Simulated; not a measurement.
A bare W wire along [100], 9 atoms a period, relaxed period 3.053 Å, atoms relaxed at each strain.

| strain | energy (meV a period) | axial force (nN) |
|---|---|---|
| -0.015 | +42.1 | -2.97 |
| +0.015 | +39.1 | +2.68 |

These are PBE (plane waves to 420 eV, PAW) values and carry that method's errors. Mesh 1×1×20. No spin polarisation, so a magnetic state wasn't tested. It repeats along c; a and b span vacuum. An idealised model, cut from the bulk lattice. Symmetry and one short period hold its shape; lower forms weren't sought. Values not marked SOC lack spin–orbit coupling. Buckling under compression is shut out by symmetry and the short period. Energies are free energies at a Fermi–Dirac width of 0.05 eV, from the unstrained cell.

Largest distance between nuclei across the axis 6.0 Å.

**Question.** Work out the axial stiffness dF/dε in two ways, and what it means for a modulus.

**Answer.** From the forces: (+2.68 − (-2.97))/0.030 = 188 nN. From the energies: (E₊ + E₋)/(ε² c) = 0.0812 eV/(0.015² × 3.053 Å) = 118.2 eV/Å = 189 nN. The two agree to within 1 %. A modulus needs an area, which is a convention at this size: a disc as wide as the nuclei (6.0 Å) gives 665 GPa, one 2.5 Å wider 331 GPa.
